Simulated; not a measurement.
AlP under load (space group R3m): band-edge transport data

Data:

```yaml
crystal:
  lattice:
    - [0.06165, 2.73865, 2.73865]
    - [2.73865, 0.06165, 2.73865]
    - [2.73865, 2.73865, 0.06165]
  atoms:
    - { symbol: Al, position: [0.00179, 0.00179, 0.00179] }
    - { symbol: P, position: [0.24821, 0.24821, 0.24821] }
```

Computed with PBE with spin-orbit coupling, rigid bands (plane waves, PAW). Condition of this run: biaxial stress in (111) of 4.2 GPa (compression positive) (the target of the relaxation). Geometry: cell and atoms relaxed with PBEsol, then loaded as said.

```json
{
  "band_gap": "1.37 eV",
  "electron conductivity mass (300 K, dilute)": "0.33 mₑ",
  "hole conductivity mass (300 K, dilute)": "0.60 mₑ",
  "effective density of states N_c (300 K)": "1.8e19 cm⁻³",
  "effective density of states N_v (300 K)": "2.9e19 cm⁻³",
  "density_of_states_mass_electrons": "0.79 mₑ",
  "density_of_states_mass_holes": "1.10 mₑ",
  "Seebeck coefficient, n-type 1e19 cm⁻³, 300 K": "-267 μV/K",
  "best n-type power factor at 300 K for τ = 10 fs (best axis; densities from 1e16 to 1e21 cm⁻³ tried, whether or not they can be reached)": "8.4 μW/(cm·K²) at 1e20 cm⁻³",
  "Seebeck coefficient, p-type 1e19 cm⁻³, 300 K": "350 μV/K",
  "best p-type power factor at 300 K for τ = 10 fs (best axis; densities from 1e16 to 1e21 cm⁻³ tried, whether or not they can be reached)": "13.6 μW/(cm·K²) at 3e20 cm⁻³"
}
```

Rigid bands; masses and Seebeck coefficients take one relaxation time τ for all states and one kind of carrier; polarons and phonon drag are left out. Geometry: cell and atoms relaxed with PBEsol.
